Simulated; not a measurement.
```
CELL_PARAMETERS angstrom
      4.42577     0.00000     0.00000
     -2.21289     3.83283     0.00000
      0.00000     0.00000    28.94663
ATOMIC_POSITIONS crystal
  Hg 0.00000 0.00000 0.99998
  Se 0.00000 0.00000 0.09393
  Hg 0.66667 0.33333 0.12510
  Se 0.66667 0.33333 0.21876
  Hg 0.33333 0.66667 0.24992
  Se 0.33333 0.66667 0.34362
  Hg 0.00000 0.00000 0.37485
  Se 0.00000 0.00000 0.46880
  Hg 0.33333 0.66667 0.49997
  Se 0.33333 0.66667 0.59363
  Hg 0.66667 0.33333 0.62486
  Se 0.66667 0.33333 0.71880
  Hg 0.33333 0.66667 0.75003
  Se 0.33333 0.66667 0.84394
  Hg 0.66667 0.33333 0.87508
  Se 0.66667 0.33333 0.96874
```

All values below come from PBE (plane waves to 420 eV, PAW). Spin–orbit coupling is left out; with elements this heavy it can move edges by tenths of an eV. Its k-point mesh 12×12×2, Fermi–Dirac width 0.01 eV.

Problem. Which polytype is this, and how does it compare with the cubic form?

Solution. HgSe 8H (hcchchhc), stacking ACBABCBC, hexagonality 50 %, space group P3m1 (a stacking that need not occur in nature); +3.0 meV/atom against 3C, layer spacing over a = 0.8176 (ideal 0.8165).
